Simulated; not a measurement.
# 3C silicon carbide: the defect Si on the C site (Si_C)

The numbers are results of PBE, PAW (plane waves to 420 eV), not measurements. A 2×2×2 supercell of 64 sites was used; the energies come from a 2×2×2 shifted sampling of its zone. Site at the start: the C site. Charged cells carry a point-charge image correction with potential alignment at far atoms. Dielectric constants: PBE linear response of the host. Host gap at this level: 1.37 eV. These values are not converged in cell size to better than tenths of an eV. PBE underestimates the host's gap, which shifts levels and can delocalise carriers. Spin–orbit coupling is left out. Each state is the lowest found from its start.

Formation energies E_f are given with the Fermi level at the valence-band maximum. Chemical conditions: C-rich (Δμ(C) = 0.00 eV, Δμ(Si) = -0.41 eV; only phases computed here count, gases as isolated molecules at 0 K); Si-rich (Δμ(C) = -0.41 eV, Δμ(Si) = 0.00 eV; only phases computed here count, gases as isolated molecules at 0 K). Reference phases: C: graphite, Si: silicon.

| charge | moment (μB) | largest move off a lattice site (Å) | image correction with alignment (eV) | E_f, C-rich (eV) | E_f, Si-rich (eV) |
|---|---|---|---|---|---|
| +2* | not spin-polarised | 0.32 | – | – | – |
| +1† | 1.0 | 0.29 | 0.31 | – | – |
| 0 | not spin-polarised | 0.26 | 0.00 | 4.36 | 3.55 |
| −1* | 1.0 | 0.27 | – | – | – |

* At this level the carrier isn't localised at the defect: at charge +2 holes occupy the valence band; at charge −1 electrons occupy the conduction band. Such a state is shallow or no state of the defect, and this cell gives it no level.

† Not settled in this cell, so no level is given: charge +1: carriers not clearly localised.

Flagged in the runs: a doubtful potential alignment.
